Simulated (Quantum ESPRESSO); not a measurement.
# Short convergence ladders for a (100) slab of MgSe (cut from a parent of space group no. 225; 4 atoms in the cell)

```
MgSe
1.0
    3.88011     0.00000     0.00000
   -3.88011     3.88011     0.00000
    0.00000     0.00000    16.74361
Mg Se
2 2
Direct
  0.00000   0.00000   0.58193
  0.00000   0.50000   0.41807
  0.00000   0.00000   0.41807
  0.00000   0.50000   0.58193
```

Base method: PBE, GBRV 1.5 ultrasoft (PBE) pseudopotentials (plane waves; Quantum ESPRESSO 7.5).

Base settings: ecutwfc = 40 Ry; ecutrho = 200 Ry; occupations = smearing; smearing = fd; degauss = 0.00147 Ry; mixing_mode = local-TF; potentials = {Mg: mg_pbe_v1.4.uspp.F.UPF, Se: se_pbe_v1.uspp.F.UPF}; K_POINTS = automatic 4 4 1 0 0 0; conv_thr = 1e-09 Ry; mixing_beta = 0.4.

The count of work is k-points × plane waves × bands × iterations; it is no time. Core times come from one kind of shared machine, to one figure; runs under 30 s give none.

**The k-point mesh**

Only quantities that move along the ladder and can be compared are tabulated.

| K_POINTS | free energy less the last step's (meV/atom) | largest difference of a force vector from the last step's (eV/Å) | gap on the mesh (eV) | count of work / last | core time / last (rough) |
|---|---|---|---|---|---|
| automatic 2 2 1 0 0 0 | 286.66 | 0.508 | 2.035 | 0.038 | 0.2 |
| automatic 4 4 1 0 0 0 | 14.61 | 0.023 | 2.065 | 0.083 | 0.2 |
| automatic 5 5 1 0 0 0 | 4.71 | 0.007 | 2.080 | 0.083 | 0.3 |
| automatic 8 8 1 0 0 0 | 0.21 | 0.001 | 2.077 | 0.19 | 0.4 |
| automatic 10 10 1 0 0 0 | 0.04 | 0.001 | 2.065 | 0.27 | 0.5 |
| automatic 14 14 1 0 0 0 | 0.00 | 0.000 | 2.068 | 0.46 | 0.7 |
| automatic 22 22 1 0 0 0 | 0.00 | 0.000 | 2.064 | 1.0 | 1 |

Coarsest K_POINTS that holds the free energy within 2 meV/atom of the last step, with all finer ones: automatic 8 8 1 0 0 0, at 0.19 of the last step's count of work and about 0.4 of the last step's time; the step before is off by 4.7 meV/atom.

Coarsest K_POINTS that holds the forces within 0.005 eV/Å of the last step, with all finer ones: automatic 8 8 1 0 0 0, at 0.19 of the last step's count of work and about 0.4 of the last step's time; the step before is off by 0.007 eV/Å.

The gap on the mesh jumps up and down from mesh to mesh; it is no smooth measure of convergence.

**The depth of the slab**

Surface energy = (E_slab − N e_bulk)/2A, with e_bulk from the bulk crystal on its finest mesh (256 k-points); errors per atom of slab and bulk, whose meshes differ, grow with N. The slabs' 4 4 1 mesh is too coarse for this (14.61 meV/atom too high in the 4-atom slab), so the steady rise with depth below is mostly an artefact of the mesh, not a property of the surface.

The mesh stays at the base's, so the ladder's end is converged at best in this setting alone.

Only quantities that move along the ladder and can be compared are tabulated.

```tsv
atoms	unrelaxed surface energy (J/m²)	gap on the mesh (eV)	count of work / last	core time / last (rough)
4	0.416	2.065	0.057	0.07
8	0.444	1.823	0.17	0.2
12	0.468	1.674	0.35	0.3
16	0.492	1.623	0.63	0.7
20	0.516	1.601	1.0	1
```

Smallest size that holds the unrelaxed surface energy within 0.02 J/m²: not settled: the last two steps still differ by 0.024 J/m², over half the tolerance, so the ladder does not show it.

Smallest size that holds the gap on the mesh within 0.05 eV of the last step, with all finer ones: 16; the step before is off by 0.073 eV.

On the base run: the starting cell has typed, rounded lattice constants, without a prior relaxation at this level. The slab is cut from that crystal, and its faces are unrelaxed. Its lattice was rescaled by up to half a per cent. Spin polarisation is off, though cut faces can carry moments; a gap of a slab can lie between surface states.
